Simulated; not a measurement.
# Ca(OH)2: pressure series

Consider Ca(OH)2 (space group P-3m1, No. 164; a = 3.561 Å, c = 4.768 Å; layered).

Cell and atoms are relaxed at each pressure.

Levels (PAW): PBEsol (420 eV, no SOC); HSE06 (420 eV, spin-orbit coupling left out).

Band gaps by level, all at the geometries relaxed with PBEsol:

```csv
case,PBEsol,HSE06
base,4.19 eV,6.11 eV
pressure −2 GPa,3.86 eV,5.72 eV
pressure −1 GPa,4.07 eV,5.97 eV
pressure 0.3 GPa,4.22 eV,6.14 eV
pressure 0.7 GPa,4.26 eV,6.19 eV
pressure 1.5 GPa,4.34 eV,6.27 eV
pressure 3 GPa,4.46 eV,6.40 eV
pressure 10 GPa,4.88 eV,6.86 eV
```

Single points use the geometry relaxed with PBEsol. Load acts through the strain it causes; cell and atoms are relaxed under it. Whether these cells are dynamically stable was not tested. No other phases were tried under pressure. No dispersion term is included in the PBEsol runs.
